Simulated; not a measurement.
**SnTe with two functionals, Sn → Cd**

Base system: SnTe in the rock salt structure (space group Fm-3m, No. 225; a = 6.409 Å).

(Cell as relaxed with PBE.)

Levels (PAW): PBE (420 eV, no spin-orbit coupling); r2SCAN (500 eV, scalar-relativistic without spin-orbit coupling).

Each level relaxes its own structure.

```tsv
base	PBE	r2SCAN
volume per atom	32.91 Å³	32.30 Å³
lattice parameter a	6.409 Å	6.370 Å
band gap	0.05 eV	0.13 eV
```

Now apply this change: full substitution Sn → Cd; the structure is relaxed again.

```json
[
 {"quantity": "volume per atom", "PBE": "28.73 Å³", "r2SCAN": "28.13 Å³"},
 {"quantity": "band gap", "PBE": "zero", "r2SCAN": "zero"}
]
```

PBE's volume per atom lies 0.593 Å³ above r2SCAN's (2.1 %); the two agree on the band gap. Neither level is exact; r2SCAN is the comparison here, not a measurement.

With Te present, leaving out spin-orbit coupling can change the band edges. Whether these cells are dynamically stable was not tested. The final runs are not spin-polarised. This is not the structure that CdTe has at room temperature and ambient pressure. A zero or small gap of SnTe can be the functional's error rather than a property of the material.
